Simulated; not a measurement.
# Effect of pressure 7 GPa on Rh2Ge

Base system: Rh₂Ge (space group Pnma, No. 62; a = 5.515 Å, b = 4.052 Å, c = 7.653 Å).

It is then changed as follows: a hydrostatic pressure of 7 GPa.

The values are results of PBE, PAW, 420 eV (no spin-orbit coupling), earlier PAW set, not measurements. k-mesh 7×9×5 (Γ-centred); smearing 0.05 eV (Fermi–Dirac).

```tsv
quantity	base	changed	shift
volume per atom	14.25 Å³	13.80 Å³	-0.45 Å³
density	10.81 g/cm³	11.17 g/cm³	+0.352 g/cm³
shortest interatomic distance	2.496 Å	2.480 Å	-0.0155 Å
enthalpy H = E + PV relative to the base's energy	–	+0.61 eV/atom	–
band gap	zero	zero	–
```

Load acts through the strain it causes; cell and atoms are relaxed under it. No phonon test of stability was made. Competing high-pressure phases were not computed. The final runs are not spin-polarised. The zero or small gap of Rh2Ge can change with the level of theory.
